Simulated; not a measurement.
A calculation on BaF₂ (P6₃/mmc, No. 194, 6 atoms in the cell; start mp-8644; a measured phase of this formula has another space group) returned lattice constant a 4.401 Å, lattice parameter c 6.124 Å, cohesive energy 5.31 eV/atom.

### Question
Which level of theory produced these numbers?
A. LDA
B. PBEsol
C. r²SCAN+rVV10
D. PBE-D3(BJ)

### Answer
D, PBE-D3(BJ)

The others give: PBEsol 4.357 Å, 5.996 Å, 5.41 eV/atom; r²SCAN+rVV10 4.389 Å, 5.912 Å, 5.49 eV/atom; LDA 4.311 Å, 5.791 Å, 5.91 eV/atom.

Unless a cell is named, each level is at its own relaxed cell (LDA 15.53, PBE-D3(BJ) 17.12, PBEsol 16.43, r²SCAN+rVV10 16.44 Å³/atom).

Caveats: the relaxation could not lower the start's symmetry, so the cell can be a saddle point above a distorted one (PBEsol, r²SCAN+rVV10, LDA, PBE-D3(BJ)). The program's density-functional and Hartree–Fock values are scalar-relativistic unless marked +SOC, with PAW data made under PBE.

A start named mp-… is a Materials Project structure, which need not be a measured phase.
